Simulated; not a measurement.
SnTe (model structure, within 0.1 Å of Fm-3m, No. 225, 2 atoms in the cell), treated with PBE-D3(BJ) (plane waves, PAW).

Numerical settings: plane-wave cutoff 500 eV, 12×12×12 k mesh, Fermi–Dirac smearing 0.05 eV, scalar-relativistic PAW data made under PBE.

Cell (relaxed at this level; an interatomic distance lies near a switch of the D3(BJ) dispersion term, which can move the cell):

```yaml
crystal:
  lattice:
    - [2.23064, 1.28786, 3.64245]
    - [-2.23064, 1.28786, 3.64245]
    - [0.00000, -2.57572, 3.64245]
  atoms:
    - { symbol: Sn, position: [0.75017, 0.75017, 0.75017] }
    - { symbol: Te, position: [0.24983, 0.24983, 0.24983] }
```

Q: Estimate the band gap that the calculation returns.

A: 
band gap: 0.09 eV (read on the k mesh only, so the true gap can be smaller or closed between its points; also under three smearing widths, so not firm)

Spin–orbit coupling is not included; with these elements it can move the gap by several tenths of an eV or more.

Computed values are for the static lattice.

A model structure was made by putting elements into a prototype or built by hand; it is no filed structure, need not be a known phase, and can be a saddle point held by its symmetry.

The program is a code for electronic structure.
